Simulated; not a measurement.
Base system: RbCl in the rock salt structure (space group Fm-3m, No. 225; a = 6.614 Å). Axes: x, y, z lie along the cube axes.

Calculations: r2SCAN, PAW, 500 eV (no spin-orbit coupling).

Base values:

- Band gap = 5.55 eV
- Pressure = 0.01 GPa
- Valence-band top at Γ = 0.00, 0.00, 0.00 eV

It is then changed as follows: strain tensor (xx, yy, zz, yz, xz, xy) = (+0.62, −1.94, +1.08, +1.91, +0.37, −1.00) %; the atoms relax in the strained cell.

**Question.** What happens to the band gap?

**Answer.** The band gap shrinks by 0.04 eV to 5.51 eV.

**Question.** What does the calculation give for the pressure after the change?

**Answer.** The pressure (mean of the normal stresses, compression positive) increases by 0.08 GPa to 0.09 GPa.

**Question.** Estimate the effect on the valence-band top at Γ.

**Answer.** The valence-band top at Γ (three highest levels, from the VBM) becomes 0.00, -0.06, -0.07 eV (base: 0.00, 0.00, 0.00 eV).

**Question.** Predict the new energy relative to the base.

**Answer.** The energy grows by 3.3 meV/atom.

Gaps are read on the SCF mesh and a high-symmetry path. Stability against distortions was not tested.
